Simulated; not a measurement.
Input:

End structure of the (310) surface of fcc Cu in its 1x1 cell, outermost plane spacing 0.57 Å in the ideal cut:

```
CELL_PARAMETERS angstrom
      3.63000     0.00000     0.00000
      0.00000     5.73953     0.00000
      0.00000     0.00000    26.50000
ATOMIC_POSITIONS crystal
  Cu 0.50000 0.69184 0.31007
  Cu 0.00000 0.40004 0.32953
  Cu 0.50000 0.10132 0.34772
  Cu 0.00000 0.80654 0.36819
  Cu 0.50000 0.49655 0.39217
  Cu 0.00000 0.19564 0.41348
  Cu 0.50000 0.89777 0.43487
  Cu 0.00000 0.59987 0.45645
  Cu 0.50000 0.30000 0.47826
  Cu 0.00000 0.00000 0.50000
  Cu 0.50000 0.70000 0.52174
  Cu 0.00000 0.40013 0.54355
  Cu 0.50000 0.10223 0.56513
  Cu 0.00000 0.80436 0.58652
  Cu 0.50000 0.50345 0.60783
  Cu 0.00000 0.19346 0.63181
  Cu 0.50000 0.89868 0.65228
  Cu 0.00000 0.59996 0.67047
  Cu 0.50000 0.30816 0.68993
```

Set-up: 19 atoms, 10.3 Å thick at the start (thin: gaps and levels are the slab's own); mesh 10x7x1; 0.1 eV smearing; dipole correction on; single point; on the structure that PBE left under its start's symmetry; no spin, no spin-orbit, no U.

Q: Predict the surface energy (mean of both faces) from the program with r2SCAN, at the PBE geometry.

A: 1.88 J/m²

Q: Give the work function of the top face at the level r2SCAN, at the PBE geometry.

A: 4.35 eV
